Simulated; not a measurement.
Relaxed 32-atom cells of Ga(P,As) in the zinc blende type, of low symmetry and near-random order, with the end members in the same type and cell. Left out are ordered and sheared cells and those that changed their type; one cell stands for each fraction.

Level of theory: PBE (plane waves to 420 eV, PAW). No spin–orbit coupling; PBE gaps are too small against experiment.

| cell | fraction of As | volume (Å³/atom) |
|---|---|---|
| GaP | 0 | 20.88 |
| Ga4AsP3 | 0.2500 | 21.52 |
| Ga8As3P5 | 0.3750 | withheld |
| Ga2AsP | 0.5000 | 22.22 |
| Ga8As5P3 | 0.6250 | 22.59 |
| Ga4As3P | 0.7500 | 22.95 |
| GaAs | 1 | 23.70 |

Question: Fit y = y0 + (y1 − y0) x − b x (1 − x), with y0 and y1 the end rows to the rows shown by least squares, with x the second column and y the third, and predict the withheld row.

Answer: The fit gives b = 0.27, with a root-mean-square miss of 0.008 on the rows shown. At x = 0.3750 it predicts 21.87; the run gives 21.86, a miss of +0.01.
